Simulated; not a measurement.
Pd3In (Pm-3m), PBEsol, DFPT electron-phonon coupling, linearised Boltzmann equation. Phonon-limited resistivity 10.9 μΩ·cm at 300 K, current-weighted mean free path 11.5 nm, Drude plasma energy 5.20 eV.

Q: Estimate the resistivity of a 40 nm square wire with diffuse walls from ρ ≈ ρ₀(1 + 3ℓ/4d).

A: 1 + 0.75 × 11.5/40 = 1.22, so ρ ≈ 13.3 μΩ·cm and a line 1 μm long has 82.8 Ω. The formula is the free-electron limit for d well above ℓ; grain boundaries add to it.

Q: What Drude relaxation time do resistivity and plasma energy imply?

A: ω_p = 7.90e15 s⁻¹, so τ = 1/(ε₀ ω_p² ρ) = 16.6 fs, a damping ħ/τ of 39.6 meV.

Q: What is the classical skin depth at 1 GHz (nonmagnetic, μ₀ = 1.257×10⁻⁶ H/m)?

A: δ = √(ρ/(π f μ₀)) = 5250 nm.

A metal at this level (no band gap). Only scattering by harmonic phonons is included (no impurities, grain boundaries, electron-electron scattering or thermal expansion). Spin-orbit coupling is left out. The run warned that the eigensolver left some states short of its tolerance. Halving the electron mesh (20x20x20) moves the resistivity by up to 3 % at 300 K, the mean free path by up to 5 %. Smearing 0.20 eV; phonons on a 4x4x4 q mesh, which this run doesn't test.

Computed structure with no diffraction record at hand here (it may be known, metastable or hypothetical): Pd3In (Pm-3m).
